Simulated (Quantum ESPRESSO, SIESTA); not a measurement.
## Code comparison for CrO₂ (Pnnm, 6 atoms in the cell)

Self-consistent single point.

```xyz
6
Lattice="4.4481 0.0000 0.0000 0.0000 4.5292 0.0000 0.0000 0.0000 2.9860" Properties=species:S:1:pos:R:3 pbc="T T T"
Cr     2.2240     2.2646     1.4930
Cr     0.0000     0.0000     0.0000
O      3.5272     0.8597     1.4930
O      0.9209     3.6695     1.4930
O      1.3031     1.4049     0.0000
O      3.1449     3.1244     0.0000
```
Moments meant for the start (each program seeds them in its own way; μB, in the order of the atoms Cr Cr O O O O): 3.0 3.0 0.0 0.0 0.0 0.0.

Shared settings, as Quantum ESPRESSO writes them: occupations = smearing; smearing = gauss; degauss = 0.019992 Ry; nspin = 2; K_POINTS = automatic 4 4 5 0 0 0. Potentials and cutoffs stand in the table.

| code | model | pressure (GPa) | largest force (eV/Å) | size of the net moment (μB/atom) | cutoff |
|---|---|---|---|---|---|
| SIESTA | GGA PBEsol+U, numerical atomic orbitals DZP, PseudoDojo PBEsol standard norm-conserving potentials (rewritten from UPF to PSML) | -7.59 | 0.242 | 0.67 | grid 350 Ry |
| Quantum ESPRESSO | PBEsol+U, SSSP 1.1.2 efficiency (PBE) pseudopotentials | -9.07 | 0.187 | 0.67 | 55 Ry |

Hubbard term: ortho-atomic; U Cr-3d 4 eV.

On SIESTA's run: the magnetic order is the one reached from the typed start; others were not searched systematically. With U or open f shells several self-consistent states can exist.

The spread over the programs that give each value: pressure within 1.48 GPa; largest force within 0.055 eV/Å; size of the net moment within 0.00 μB/atom.

SIESTA uses small atom-centred bases, whose incompleteness enters pressures, forces and empty levels differently from a plane-wave cutoff. The same U acts on different projectors in each program, which moves gaps, moments and pressures.

The shared mesh is coarse (it stands for a supercell whose shortest vector is 15 Å), so the values are not converged in it.

The starting cell comes from a database of computed structures (which also holds hypothetical and non-ambient phases and stackings), without a prior relaxation at this level.

Left out of this page: unnamed code (with a known weakness of the program); GPAW (failed or unconverged).
